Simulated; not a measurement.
Si vacancy + B on the C site in 4H silicon carbide (start: the Si(k) site; C(k) 1.90 Å away, along c; 96-site cell, 2×2×2 shifted sampling). Computed with PBE, PAW (plane waves to 420 eV). Total energies of the localised charge states, counted from that of charge 0, and their image corrections (point charge with alignment); the host's valence-band maximum lies at 9.362 eV on the cells' energy zero and its gap is 2.23 eV.

| charge | moment (μB) | E − E(first) (eV) | correction (eV) |
|---|---|---|---|
| 0 | 1.0 | 0.000 | 0.000 |
| −1 | 2.0 | 9.560 | 0.396 |
| −2 | 1.0 | 19.766 | 1.129 |

Q: Derive the transition levels above the valence-band maximum and say which of them are thermodynamic.

A: A level is the Fermi energy at which two charges have equal formation energy: ε(q/q′) = [E(q′) + corr(q′) − E(q) − corr(q)] / (q − q′) − E_VBM.
ε(0/−1) = [(9.560 + 0.396) − (0.000 + 0.000)] / 1 − 9.362 = 0.59 eV
ε(−1/−2) = [(19.766 + 1.129) − (9.560 + 0.396)] / 1 − 9.362 = 1.58 eV
Thermodynamic levels at least 0.1 eV inside the gap: (0/−1) at 0.59 eV; (−1/−2) at 1.58 eV. Corrections reach 1.13 eV, so the outer levels may be off by several tenths of an eV. Charges with a result: 0, −1, −2. Others weren't obtained, and one of them could lie lower, also by skipping a charge. The geometries come from one start. Flagged in the runs: a host whose relaxation on this sampling wasn't shown to rest, a strain field that reaches the edge of the cell.
